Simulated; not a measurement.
Cell and atoms of liquid or glassy (it is in mid-quench) silicon (Si72): The frame is taken from the quench, at a set temperature of 1377 K (mean kinetic temperature of the ramp that ends there 1536 K), run with the CHGNet potential and a short-range wall. The volume is set by the preparation, not predicted. It is a model cell: composition and starting density were chosen by hand, and all elements were melted together. Levels lie close to the Fermi energy in this frame, and no moments were tried. The stretch lasted under a few ps.

```xyz
72
Lattice="11.3990 0.0000 0.0000 0.0000 11.3990 0.0000 0.0000 0.0000 11.3990" Properties=species:S:1:pos:R:3 pbc="T T T"
Si    10.1567     2.2943     8.4571
Si     3.8514     4.1323     7.5003
Si    10.8395     6.3769     2.8676
Si     7.0500     8.3090     9.5800
Si     4.0685     1.7981     3.7399
Si     5.9538     0.1726     7.8170
Si     1.6750    10.7486     9.3074
Si     3.4202     8.2547     9.7428
Si     4.0744     5.7139     9.8807
Si     5.1377     0.1509     2.5576
Si     2.1858     5.6507     4.0718
Si     3.3514     0.9263     5.9476
Si     2.9450     8.2566     3.7971
Si    11.2206     7.7445    10.5921
Si     4.7916     9.0160     2.1072
Si    10.9172     8.7906     7.6498
Si     3.9729     5.6263     5.8166
Si     8.9354     7.8450     2.2483
Si     9.5374    10.0950     1.3072
Si     7.1429     6.2153     2.9190
Si     5.7405     7.6469     3.9097
Si     9.4302     8.8352     5.7533
Si     1.6781     6.2557     7.9308
Si     8.9417     5.4348     4.3428
Si     6.6062     5.9877     8.7772
Si     6.1210     9.6629     0.1474
Si     5.5622     2.4306     7.3634
Si     6.3219     2.7337     1.0712
Si     6.0680     5.0290     4.7372
Si     1.9336     8.0510     6.1764
Si     7.7801     0.3713     9.3092
Si     8.2000     2.4205     2.3718
Si     9.0095     3.0567     0.2223
Si     3.4155     9.8867     5.8183
Si     6.7622    11.1803     4.0920
Si     0.2727     1.8470    11.1461
Si     0.4338     5.6139     9.8477
Si     1.6961     2.5338     6.7886
Si     7.8053     8.7305     4.0705
Si     5.8559     1.3940     5.2892
Si     1.0292     2.7975     2.3718
Si    10.2259    11.2391     8.1796
Si    10.1951     3.8822     2.3849
Si     1.1826     3.9893     0.3272
Si     2.9916     3.4705    10.1682
Si     1.5777     1.9453     9.2235
Si     0.1402     6.9705     5.1472
Si     4.3643     9.3925     7.8898
Si     4.6449     4.1405     3.1249
Si    10.3030     2.9010     5.9227
Si    10.9848     1.1024     4.4947
Si     7.4941     3.8291     7.5979
Si     5.4221     7.9170     6.3411
Si     8.2053     4.9146    10.8373
Si     8.8257     7.2520    11.3976
Si     3.5009     2.5259     1.0501
Si     0.0824     0.7881     1.8947
Si     7.8104     6.8286     6.6860
Si     7.9928     3.4536     4.7348
Si     9.2007     6.7418     8.6730
Si     6.3031     5.3416     0.9280
Si     2.8391     7.7026     1.2072
Si     2.3036    11.0635     0.4272
Si     3.7659    10.6310    10.1283
Si     8.1522     9.7446     7.7509
Si     3.8764     5.4488     0.8262
Si     0.5412     9.4717     1.2742
Si     1.8547     3.2955     4.3209
Si    10.2342     4.7544     7.9101
Si     0.5900     4.9106     6.3040
Si     9.0312     0.3123     3.1521
Si    11.1252    10.5257     5.6942
```

Calculation: PBE, scalar-relativistic without spin-orbit coupling (plane waves to 420 eV, PAW). Sampling: one k-point at (1/4, 1/4, 1/4); Fermi-Dirac width 0.1 eV; no spin polarisation. One k-point is coarse where levels lie close to the Fermi energy, as here: forces can move by some tenths of an eV/Å on a denser mesh.

Question: What static pressure (without the ions' kinetic part) does the frame have on this sampling and cutoff?

Answer: -3.15 GPa

Question: What forces act on the atoms?

Answer: 
| atom | Fx | Fy | Fz |
|---|---|---|---|
| Si1 | -0.19 | 0.23 | -0.13 |
| Si2 | -1.13 | -1.17 | 1.06 |
| Si3 | -0.42 | 0.03 | 0.03 |
| Si4 | 0.52 | -0.05 | 0.71 |
| Si5 | -1.03 | 0.82 | 0.46 |
| Si6 | -0.60 | -1.01 | -0.09 |
| Si7 | -1.33 | 0.79 | -0.29 |
| Si8 | -0.37 | -0.73 | 0.46 |
| Si9 | 0.33 | 0.06 | -1.50 |
| Si10 | -0.16 | -1.16 | -1.53 |
| Si11 | 0.79 | 0.24 | 0.21 |
| Si12 | 0.16 | -0.04 | -0.27 |
| Si13 | 0.00 | -0.12 | -0.30 |
| Si14 | -0.55 | 0.50 | 0.16 |
| Si15 | -0.26 | 0.40 | -0.14 |
| Si16 | 0.31 | -0.22 | 1.11 |
| Si17 | 0.08 | 1.57 | -0.62 |
| Si18 | 1.21 | 0.34 | -0.05 |
| Si19 | 0.02 | 0.28 | 0.42 |
| Si20 | 0.68 | -0.50 | -0.63 |
| Si21 | -1.37 | 1.11 | 0.59 |
| Si22 | -0.12 | -0.36 | 0.17 |
| Si23 | 0.97 | 0.36 | 0.21 |
| Si24 | 0.61 | 1.52 | -0.02 |
| Si25 | -0.21 | -0.73 | 0.58 |
| Si26 | -0.19 | 0.30 | -0.79 |
| Si27 | -0.17 | 0.52 | 0.27 |
| Si28 | -0.72 | 0.53 | -0.18 |
| Si29 | 0.51 | -0.04 | 0.94 |
| Si30 | -0.07 | 0.46 | 0.77 |
| Si31 | 0.68 | -0.10 | -0.09 |
| Si32 | 0.19 | -0.39 | 1.50 |
| Si33 | 1.61 | -1.95 | 0.14 |
| Si34 | -0.61 | 0.10 | -0.60 |
| Si35 | 2.09 | -1.72 | -0.57 |
| Si36 | -1.19 | 0.05 | -0.03 |
| Si37 | -0.20 | -0.28 | 0.42 |
| Si38 | 0.37 | 0.75 | 0.08 |
| Si39 | -0.37 | 1.14 | 0.22 |
| Si40 | -0.39 | 1.19 | 1.24 |
| Si41 | -0.54 | 0.33 | -1.19 |
| Si42 | 0.28 | -0.52 | -0.41 |
| Si43 | 0.23 | 0.59 | -0.19 |
| Si44 | 0.13 | 0.69 | -0.63 |
| Si45 | 0.98 | 0.29 | 0.69 |
| Si46 | -0.51 | -1.47 | -1.61 |
| Si47 | -1.06 | -0.13 | -0.73 |
| Si48 | 0.86 | 0.75 | 0.32 |
| Si49 | -0.81 | -0.48 | -1.17 |
| Si50 | -0.08 | -0.01 | 0.12 |
| Si51 | -0.25 | 0.08 | -0.57 |
| Si52 | 0.60 | 0.63 | -0.09 |
| Si53 | 0.23 | -1.34 | -0.34 |
| Si54 | -1.25 | 2.98 | -1.22 |
| Si55 | 0.10 | -0.08 | -1.41 |
| Si56 | -0.06 | 0.49 | -0.38 |
| Si57 | -0.31 | -1.36 | -0.14 |
| Si58 | -0.33 | -0.30 | -0.95 |
| Si59 | -0.18 | -1.72 | 0.76 |
| Si60 | 0.23 | 0.49 | 0.47 |
| Si61 | -0.22 | -1.03 | -0.36 |
| Si62 | 0.04 | 0.33 | -0.01 |
| Si63 | -1.37 | 0.35 | 0.88 |
| Si64 | 2.70 | -0.25 | 0.20 |
| Si65 | -0.06 | -0.14 | 0.27 |
| Si66 | 0.04 | -0.21 | 1.23 |
| Si67 | 0.40 | -0.14 | -0.47 |
| Si68 | 1.24 | 0.09 | 2.24 |
| Si69 | -0.17 | -0.49 | 0.93 |
| Si70 | -0.26 | -0.82 | -0.62 |
| Si71 | 0.05 | -0.15 | -0.38 |
| Si72 | -0.11 | -0.20 | 0.89 |
(forces in eV/Å)
